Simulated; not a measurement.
BeSe: 5 layers

The reference is BeSe in the zinc blende structure (space group F-43m, No. 216; a = 5.178 Å). Axes: x, y, z lie along the cube axes.

One thing is altered: a free-standing slab of 5 layers (10 atoms, 2 a layer) is cut normal to [110], with 15 Å of vacuum and the in-plane cell held at bulk.

All numbers come from Kohn–Sham DFT with the PBE functional, run with PAW and 420 eV plane waves, scalar-relativistic without spin-orbit coupling. k-mesh 9×7×1 (Γ-centred); smearing 0.05 eV (Fermi–Dirac), for the changed cell.

| quantity | base | changed | shift |
|---|---|---|---|
| shortest interatomic distance | 2.242 Å | 2.163 Å | -0.079 Å |
| band gap | 2.67 eV | 2.22 eV | -0.45 eV |
| gap character | – | indirect, Γ → X | – |
| smallest direct gap | 4.22 eV | 2.93 eV | -1.29 eV |
| valence-band top at Γ (three highest levels, from the VBM) | 0.00, 0.00, 0.00 eV | 0.00, -0.27, -0.38 eV | – |
| excess energy per area of both faces (slab less bulk energy over the cell's area: twice a surface energy) | – | 0.99 J/m² | – |
| change of the spacing d12 from its bulk value of 1.831 Å | – | -10.5 % | – |

Cost of the whole job for the changed cell (relaxation, final SCF and bands): around 4 core-minutes (rough).

Slab and bulk use different k-meshes, which limits the precision of the excess energy. Whether these cells are dynamically stable was not tested. Labels are those of the standard path for the cell's own space group.
